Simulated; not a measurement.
## (AlN)6/(GaN)6 wurtzite (0001) superlattice on GaN -2.0%

A (0001) superlattice of 6 layers of AlN and 6 of GaN (both in the wurtzite type), in-plane lattice that of GaN strained by -2 %; the cell holds Al6N12Ga6. Offsets are the edge of GaN less that of AlN.

Methods: PBE (plane waves to 420 eV, PAW); HSE06 (plane waves to 420 eV, PAW); HSE06 with spin-orbit coupling (plane waves to 420 eV, PAW). Geometries and values that name no level are of the first. Values not marked SOC have no spin–orbit coupling; PBE gaps are too small against experiment. Its k-point mesh 9×9×1, Fermi–Dirac width 0.01 eV. HSE06 ran on meshes of its own (6×6×1, 9×9×4); its edges and gaps are taken over the mesh and over extra points off it, mostly where PBE has its edges.

- period: 30.90 Å
- in-plane lattice vector: 3.154 Å
- strain of bulk AlN held on this lattice, in plane and along the normal: +0.75 %, then -0.43 %
- strain of bulk GaN held on this lattice, in plane and along the normal: -2.00 %, then +0.91 %
- PBE gap of the superlattice over the mesh and listed points off it: 2.01 eV
- slope of the mean potential energy in AlN: +5.0 MV/cm × e
- slope of the mean potential energy in GaN: -4.4 MV/cm × e
- HSE06 gap of the superlattice over the mesh and listed points off it: 3.23 eV
- HSE06+SOC gap of the superlattice over the mesh and listed points off it: 3.22 eV
- valence offset, GaN less AlN (PBE): +0.52 eV
- conduction offset, GaN less AlN (PBE): -1.58 eV
- alignment (PBE): type I (straddling)
- valence offset, GaN less AlN (HSE06 edges on the PBE line-up): +0.60 eV
- conduction offset, GaN less AlN (HSE06 edges on the PBE line-up): -1.58 eV
- alignment (HSE06 edges on the PBE line-up): type I (straddling)

```
CELL_PARAMETERS angstrom
      3.15378     0.00000     0.00000
     -1.57689     2.73125     0.00000
      0.00000     0.00000    30.90304
ATOMIC_POSITIONS crystal
  Al 0.33333 0.66667 0.99834
  N  0.33333 0.66667 0.06009
  Al 0.66667 0.33333 0.07944
  N  0.66667 0.33333 0.14114
  Al 0.33333 0.66667 0.16049
  N  0.33333 0.66667 0.22219
  Al 0.66667 0.33333 0.24153
  N  0.66667 0.33333 0.30323
  Al 0.33333 0.66667 0.32258
  N  0.33333 0.66667 0.38429
  Al 0.66667 0.33333 0.40357
  N  0.66667 0.33333 0.46527
  Ga 0.33333 0.66667 0.48723
  N  0.33333 0.66667 0.55116
  Ga 0.66667 0.33333 0.57277
  N  0.66667 0.33333 0.63673
  Ga 0.33333 0.66667 0.65835
  N  0.33333 0.66667 0.72230
  Ga 0.66667 0.33333 0.74392
  N  0.66667 0.33333 0.80788
  Ga 0.33333 0.66667 0.82950
  N  0.33333 0.66667 0.89345
  Ga 0.66667 0.33333 0.91517
  N  0.66667 0.33333 0.97934
```
